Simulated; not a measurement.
Consider this model of alpha cristobalite, O on a Si site. The frame is taken from a snapshot of dynamics held at 1300 K (mean kinetic temperature of the stretch 1389 K), run with the CHGNet potential and a short-range wall. The name is that of the starting crystal, which the dynamics can distort; the cell is held at a set size, which can lie a per cent or two off the relaxed lattice, and any defect was built in by hand and is neutral. The stretch lasted under a few ps.

```xyz
48
Lattice="10.1902 0.0000 0.0000 0.0000 10.1902 0.0000 0.0000 0.0000 7.1156" Properties=species:S:1:pos:R:3 pbc="T T T"
Si     4.1763     1.6723     5.3336
Si     1.1326     3.9025     1.9806
Si     3.8861     4.1862     3.5352
Si     1.6504     1.5227     0.0083
O      3.1810     2.0024     6.7232
O      4.3813     3.2764     4.8160
O      2.4538     3.8088     2.9977
O      4.1056     5.7713     3.9194
O      1.6990     0.4260     1.1482
O      0.4384     1.0732     6.0408
O      1.0558     2.8714     0.6955
O      4.8977     3.6229     2.3475
Si     3.7761     6.6708     5.3181
Si     1.1001     9.2700     1.6386
Si     3.3528     9.2772     3.4987
Si     1.3982     6.4929     0.0708
O      2.4401     6.0700     6.0361
O      3.4919     8.1656     4.7640
O      1.8329     8.9248     3.0966
O      3.6531     0.4239     4.3692
O      1.3130     5.2449     1.1147
O     10.1012     6.0972     6.4453
O      1.5587     7.9202     0.8132
O      4.1352     9.1985     2.0335
Si     9.2748     0.6520     5.0915
Si     6.3792     3.7479     1.8150
Si     8.7211     3.4845     3.7451
Si     6.7504     1.1240     7.0498
O      8.0804     0.4493     6.2500
O      8.6658     2.0080     4.3286
O      7.3282     3.8403     3.0241
O      8.6978     4.2915     5.1628
O      6.5270    10.0738     1.0175
O      5.7179     1.2294     5.6860
O      6.6314     2.3796     0.9492
O     10.0713     3.8678     3.0310
Si     8.9662     5.9779     5.4085
Si     5.8106     8.9848     1.9333
O      9.6782     7.3813     2.3830
Si     6.3891     6.3959     0.0010
O      7.6862     6.7601     6.1443
O      9.0749     6.1858     3.7309
O      6.2498     9.3512     3.4527
O      8.9959     9.3527     4.2571
O      6.6663     4.9491     0.7699
O      5.1522     6.3760     6.2075
O      6.2764     7.6198     1.2688
O      9.8586     9.7566     2.0473
```

Level of theory: PBE, scalar-relativistic without spin-orbit coupling (plane waves to 420 eV, PAW). Sampling: a 2×2×3 Γ-centred mesh; Fermi-Dirac width 0.01 eV; collinear spin, started from moments on atoms next to the defect (it ended at a net 4.0 μB; no other start was tried, so the spin state can be metastable).

What static pressure (without the ions' kinetic part) does the frame have on this sampling and cutoff?

-1.37 GPa

Predict the force on each atom.


```
atom     Fx     Fy     Fz
----  -----  -----  -----
Si1    0.40   1.23   0.80
Si2    0.97   0.12  -0.36
Si3    2.24  -0.38   0.19
Si4   -1.16   1.77  -1.26
O5     0.16  -1.86  -2.28
O6    -1.13  -1.53  -0.03
O7    -2.39  -0.50  -0.86
O8    -0.68  -0.30   0.65
O9     1.95   0.87  -0.92
O10    0.48  -0.56  -1.24
O11   -0.36  -0.04   1.44
O12   -1.57   1.02   0.29
Si13   1.30  -0.88  -2.07
Si14   1.34  -3.10   2.74
Si15  -0.24  -1.09   1.28
Si16  -2.92  -2.35   0.30
O17    1.20   0.81   0.00
O18    1.05  -0.17   0.00
O19   -0.22   0.78  -0.28
O20   -0.30   2.04   0.17
O21    0.55   1.52   0.92
O22    3.16   1.81   1.29
O23   -0.43  -0.08  -1.47
O24    1.10  -0.47   1.04
Si25  -1.79   0.60   1.44
Si26  -0.85  -0.58  -3.09
Si27  -0.89   0.34   1.46
Si28  -0.05  -1.88  -1.34
O29    0.14   1.09   0.70
O30    1.18  -2.53  -0.32
O31    2.13   0.05   1.70
O32    0.05   2.80   0.79
O33   -0.31   1.38  -1.39
O34    0.08   0.09   2.33
O35    0.73  -0.18  -0.95
O36    1.67  -0.35  -2.11
Si37  -2.91  -0.85  -0.69
Si38  -0.32   0.60  -0.45
O39   -1.03  -0.88   2.33
Si40   3.56   1.00   3.32
O41   -0.13  -0.81  -0.10
O42    0.69   1.46  -1.52
O43    0.22  -0.33   0.88
O44    0.94   1.66   0.80
O45   -0.39   1.66  -0.76
O46   -3.91   0.66  -1.65
O47   -0.09  -3.13  -1.94
O48   -3.21  -0.52   0.20
```
(forces in eV/Å)
